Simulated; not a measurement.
Consider InSb in the zinc blende structure (space group F-43m, No. 216; a = 6.556 Å). Axes: x, y, z lie along the cube axes.

Level of theory: r2SCAN, PAW, 500 eV (no SOC).

Before the change:

The pressure is 0.0 GPa and the valley order is Γ 0.02 eV; L along ⟨111⟩ 0.77 eV; a point along ⟨100⟩, about 0.8 Å⁻¹ from Γ 1.48 eV. The shortest interatomic distance is 2.839 Å.

One thing is altered: biaxial strain +0.38 %, plane normal [001], relaxed out of plane (Cartesian); in-plane vectors clamped, the third vector and the atoms free.

**Question.** Predict the new pressure, valley order, energy relative to the base and shortest interatomic distance.

**Answer.** The pressure (mean of the normal stresses, compression positive) goes from zero to -0.2 GPa; the valley order (the lowest conduction-band minima on the path, energy above the VBM, named in the base's zone) goes from Γ 0.02 eV; L along ⟨111⟩ 0.77 eV; a point along ⟨100⟩, about 0.8 Å⁻¹ from Γ 1.48 eV to Γ 0.02 eV; L along [1-1-1] 0.76 eV; a point along [001], about 0.8 Å⁻¹ from Γ 1.44 eV; a point along [100], about 0.8 Å⁻¹ from Γ 1.50 eV; the energy is nearly the same; the shortest interatomic distance rises by 0.0035 Å to 2.842 Å.

With Sb present, leaving out spin-orbit coupling can change the band edges. No phonon test of stability was made. All final runs are without spin polarisation. The gap at Γ, 0.02 eV, is smaller than the width of the smearing (0.05 eV).
